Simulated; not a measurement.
# Response to strain in CdSe

The reference is CdSe in the zinc blende structure (space group F-43m, No. 216; a = 6.196 Å). Axes: x, y, z lie along the cube axes.

Strains are applied to the cell and any free atomic positions relax; under biaxial strain the out-of-plane vector relaxes too.

Method: plane-wave PAW DFT at the PBE level (unnamed code 420 eV), scalar-relativistic without spin-orbit coupling.

Notes on the quantities. in-plane stress: mean in-plane stress (compression positive); energy relative to the base: free energy F.

| case | in-plane stress | out-of-plane strain | energy relative to the base |
|---|---|---|---|
| base | – | – | 0 meV/atom |
| biaxial strain −2.50 %, plane normal [111], relaxed out of plane | +2.1 GPa | +2.09 % | +9.4 meV/atom |
| biaxial strain −2.08 %, plane normal [111], relaxed out of plane | +1.7 GPa | +1.73 % | +6.4 meV/atom |
| biaxial strain −1.67 %, plane normal [111], relaxed out of plane | +1.4 GPa | +1.39 % | +4.1 meV/atom |
| biaxial strain −1.25 %, plane normal [111], relaxed out of plane | +1.0 GPa | +1.03 % | +2.3 meV/atom |
| biaxial strain −0.83 %, plane normal [111], relaxed out of plane | +0.7 GPa | +0.68 % | +1.0 meV/atom |
| biaxial strain −0.42 %, plane normal [111], relaxed out of plane | +0.3 GPa | +0.33 % | +0.3 meV/atom |
| biaxial strain +0.42 %, plane normal [111], relaxed out of plane | -0.3 GPa | -0.36 % | +0.3 meV/atom |
| biaxial strain +2.50 %, plane normal [111], relaxed out of plane | -1.9 GPa | -2.02 % | +8.9 meV/atom |

Stability against distortions was not tested.
